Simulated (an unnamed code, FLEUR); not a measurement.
A FLEUR input for a self-consistent single point of KF (Fm-3m, 2 atoms in the cell) (DFT, PBEsol, all-electron FLAPW (FLEUR), scalar-relativistic valence):

Input of the input generator:

```
KF
&input film=f /
-0.0000000000 4.9594350360 4.9594350360
4.9594350360 -0.0000000000 4.9594350360
4.9594350360 4.9594350360 -0.0000000000
1.0
1.0 1.0 1.0

2
19 0.0000000000 0.0000000000 0.0000000000
9 0.5000000000 0.5000000000 0.5000000000

&comp jspins=1 /
&exco xctyp='PBEs' /
&kpt div1=6 div2=6 div3=6 gamma=t /
&end /
```

```xml
<?xml version="1.0" encoding="UTF-8" standalone="no"?>
<fleurInput fleurInputVersion="0.39">
   <comment>
      KF                                                                                                  
   </comment>
   <calculationSetup>
      <cutoffs Kmax="3.8" Gmax="15.2" GmaxXC="15.2" numbands="0"/>
      <scfLoop itmax="100" minDistance="0.00001" maxIterBroyd="40" imix="Anderson" alpha="0.05" precondParam="0.0" spinf="2.0"/>
      <coreElectrons ctail="T" frcor="F" kcrel="0" coretail_lmax="0"/>
      <xcFunctional name="PBEs" relativisticCorrections="F"/>
      <magnetism jspins="1"/>
      <soc l_soc="F" theta="0.0" phi="0.0" spav="F"/>
      <expertModes spex="0" secvar="F"/>
      <geometryOptimization l_f="T" forcealpha="1.0" forcemix="BFGS" epsdisp="0.00001" epsforce="0.00001"/>
      <ldaU l_linMix="F" mixParam="0.05" spinf="1.0"/>
   </calculationSetup>
   <cell>
      <bzIntegration valenceElectrons="16.0" mode="hist" fermiSmearingEnergy="0.0001">
         <kPointListSelection listName="default-1"/>
         <!-- k-points included here -->
         <xi:include xmlns:xi="http://www.w3.org/2001/XInclude" href="kpts.xml"> </xi:include>
      </bzIntegration>
      <!-- symmetry operations included here -->
      <xi:include xmlns:xi="http://www.w3.org/2001/XInclude" href="sym.xml"> </xi:include>
      <bulkLattice scale="1.0">
         <bravaisMatrix>
            <row-1>    0.0000000000000000     4.9594350360000004     4.9594350360000004</row-1>
            <row-2>    4.9594350360000004     0.0000000000000000     4.9594350360000004</row-2>
            <row-3>    4.9594350360000004     4.9594350360000004     0.0000000000000000</row-3>
         </bravaisMatrix>
      </bulkLattice>
   </cell>
   <atomSpecies>
      <species name="Potassium (K)" element="K" atomicNumber="19">
         <mtSphere radius="2.68" gridPoints="925" logIncrement="0.013"/>
         <atomicCutoffs lmax="10" lnonsphr="8"/>
         <electronConfig flipSpins="F">
            <coreConfig>(1s1/2) (2s1/2) (2p1/2) (2p3/2)</coreConfig>
            <valenceConfig>(3s1/2) (3p1/2) (3p3/2) (4s1/2)</valenceConfig>
            <stateOccupation state="(4s1/2)" spinUp="0.5" spinDown="0.5"/>
         </electronConfig>
         <energyParameters s="4" p="4" d="3" f="4"/>
         <lo type="SCLO" l="0" n="3" eDeriv="0"/>
         <lo type="SCLO" l="1" n="3" eDeriv="0"/>
      </species>
      <species name="Fluorine (F)" element="F" atomicNumber="9">
         <mtSphere radius="1.68" gridPoints="579" logIncrement="0.019"/>
         <atomicCutoffs lmax="6" lnonsphr="4"/>
         <electronConfig flipSpins="F">
            <coreConfig>(1s1/2)</coreConfig>
            <valenceConfig>(2s1/2) (2p1/2) (2p3/2)</valenceConfig>
            <stateOccupation state="(2p1/2)" spinUp="0.8333333333333" spinDown="0.8333333333333"/>
            <stateOccupation state="(2p3/2)" spinUp="1.6666666666667" spinDown="1.6666666666667"/>
         </electronConfig>
         <energyParameters s="2" p="2" d="3" f="4"/>
      </species>
   </atomSpecies>
   <atomGroups>
      <atomGroup species="Potassium (K)">
         <relPos label="                   1">.0000000000 .0000000000 .0000000000</relPos>
         <force calculate="T" relaxXYZ="TTT"/>
      </atomGroup>
      <atomGroup species="Fluorine (F)">
         <relPos label="                   2">1.000/2.000 1.000/2.000 1.000/2.000</relPos>
         <force calculate="T" relaxXYZ="TTT"/>
      </atomGroup>
   </atomGroups>
   <output dos="F" band="F" slice="F">
      <checks vchk="F" cdinf="F"/>
      <bandDOS minEnergy="-.5*Htr" maxEnergy="0.5*Htr" sigma="0.015" storeEVData="T"/>
      <vacuumDOS vacdos="F" integ="F" star="F" nstars="0" locx1="0.0" locy1="0.0" locx2="0.0" locy2="0.0" nstm="0" tworkf="0.0"/>
      <unfoldingBand unfoldBand="F" supercellX="1" supercellY="1" supercellZ="1"/>
      <plotting iplot="0" polar="F">
         <plot TwoD="T" vec1="  1.0  0.0  0.0" vec2="  0.0  1.0  0.0" vec3="  0.0  0.0  1.0" zero="  0.0  0.0  0.0" file="plot"/>
      </plotting>
      <chargeDensitySlicing numkpt="0" minEigenval="0.0" maxEigenval="0.0" nnne="0" pallst="F"/>
      <specialOutput eonly="F"/>
      <magneticCircularDichroism mcd="F" energyLo="-10.0" energyUp="0.0"/>
   </output>
  <!-- We include the file relax.xml here to enable relaxations (see documentation) -->
  <xi:include xmlns:xi="http://www.w3.org/2001/XInclude" href="relax.xml"> <xi:fallback/> </xi:include>
</fleurInput>
```

Question: Give the unnamed-code input for the same structure, mesh and functional, with occupations that suit an insulator.

Answer: This is the input that was run; spellings and numerical settings could be chosen otherwise.

Unnamed-code input:
```yaml
# KF
crystal:
  lattice:
    - [0.00000000, 2.62442000, 2.62442000]
    - [2.62442000, 0.00000000, 2.62442000]
    - [2.62442000, 2.62442000, 0.00000000]
  atoms:
    - { symbol: K, position_ang: [0.00000000, 0.00000000, 0.00000000] }
    - { symbol: F, position_ang: [2.62442000, 2.62442000, 2.62442000] }
kpoints:
  mp_grid: { grid: [6, 6, 6] }
hamiltonian:
  xc: pbesol
  pseudopotentials: { paw: { folder: ./paw }, kind: paw }
scf:
  occupations: { method: fixed }
output:
  forces: true
  eigenvalues: true
  stress: true
```

Fixed occupations replace FLEUR's smearing of 0.0001 Htr, which has no effect across so wide a gap; a metal would need smearing. Basis settings and potentials, where a program has them, do not carry over. This input uses DFT, PBEsol, plane waves, PAW files made with PBE. Both were run: gap on the mesh 6.479 eV in FLEUR and 6.323 in the unnamed code.

On FLEUR: the starting cell comes from a database of computed structures (which also holds hypothetical and non-ambient phases and stackings), without a prior relaxation at this level. Its lattice was rescaled by a random factor within 2.5 % of one. Values depend on the basis (sphere radii, cutoffs, local orbitals), which need not be converged.

On the unnamed code: the starting cell comes from a database of computed structures (which also holds hypothetical and non-ambient phases and stackings), without a prior relaxation at this level. Its lattice was rescaled by a random factor within 2.5 % of one.
